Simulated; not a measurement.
```xyz
36
Lattice="3.2181 0.0000 0.0000 -1.6091 2.7870 0.0000 0.0000 0.0000 48.3960" Properties=species:S:1:pos:R:3 pbc="T T T"
Mg     0.0000     1.8580    -0.0390
O      0.0000     1.8580     1.9491
Zn     1.6091     0.9290     2.6643
O      1.6091     0.9290     4.6550
Zn     0.0000     1.8580     5.3520
O      0.0000     1.8580     7.3461
Zn     1.6091     0.9290     8.0435
O      1.6091     0.9290    10.0377
Zn     0.0000     1.8580    10.7351
O      0.0000     1.8580    12.7293
Zn     1.6091     0.9290    13.4268
O      1.6091     0.9290    15.4210
Zn     0.0000     1.8580    16.1185
O      0.0000     1.8580    18.1127
Zn     1.6091     0.9290    18.8102
O      1.6091     0.9290    20.8044
Zn     0.0000     1.8580    21.5019
O      0.0000     1.8580    23.4961
Zn     1.6091     0.9290    24.1936
O      1.6091     0.9290    26.1878
Zn     0.0000     1.8580    26.8853
O      0.0000     1.8580    28.8795
Zn     1.6091     0.9290    29.5769
O      1.6091     0.9290    31.5711
Zn     0.0000     1.8580    32.2686
O      0.0000     1.8580    34.2627
Zn     1.6091     0.9290    34.9601
O      1.6091     0.9290    36.9542
Zn     0.0000     1.8580    37.6516
O      0.0000     1.8580    39.6457
Zn     1.6091     0.9290    40.3429
O      1.6091     0.9290    42.3370
Zn     0.0000     1.8580    43.0337
O      0.0000     1.8580    45.0275
Zn     1.6091     0.9290    45.7291
O      1.6091     0.9290    47.7192
```

Levels used, each named beside its values: PBE (plane waves to 420 eV, PAW); HSE06 (plane waves to 420 eV, PAW). Geometries and values that name no level are of the first. Spin–orbit coupling is left out; PBE gaps are too small against experiment. Its k-point mesh 9×9×1, Fermi–Dirac width 0.01 eV. HSE06 ran on meshes of its own (6×6×1); its edges and gaps are taken over the mesh and over extra points off it, mostly where PBE has its edges.

### Question
This cell holds two materials in layers. Name them, and give its gap.

### Answer
A (0001) superlattice of 1 layers of MgO and 17 of ZnO (both in the wurtzite type), in-plane lattice that of GaN; the cell holds Mg1O18Zn17 (MgO held in this type, which need not be the stable form).
* **strain of bulk ZnO held on this lattice, in plane and along the normal**: -1.87 %, then +1.69 %
* **PBE gap of the superlattice over the mesh and listed points off it**: 0.76 eV
* **HSE06 gap of the superlattice over the mesh and listed points off it**: 2.43 eV
